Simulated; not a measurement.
# Response to strain in SiS2

Base system: SiS$_{2}$ (space group Ibam, No. 72; a = 6.3657 Å, b = 11.1269 Å, c = 5.5927 Å; made of chains). Axes: x, y, z lie along a, b, c of the conventional cell.

Strains are applied to the cell and any free atomic positions relax; under stress the whole cell relaxes.

Calculations: PBE (PAW, without spin-orbit coupling).

Candidates:
(a) uniaxial strain ε_xx = −4.71 %
(b) uniaxial stress, 8 GPa compression along z
(c) uniaxial strain ε_zz = −1.13 %

Notes on the quantities. energy relative to the base: free energy F.

Task: Order them by energy relative to the base, highest first.

Result: (b) uniaxial stress, 8 GPa compression along z (+68 meV/atom), (c) uniaxial strain ε_zz = −1.13 % (+1.2 meV/atom), (a) uniaxial strain ε_xx = −4.71 % (+0.4 meV/atom)

Stability under load was not tested beyond the relaxation. No dispersion term is included, though the crystal is made of layers, chains or molecules, so its spacings can come out too wide.
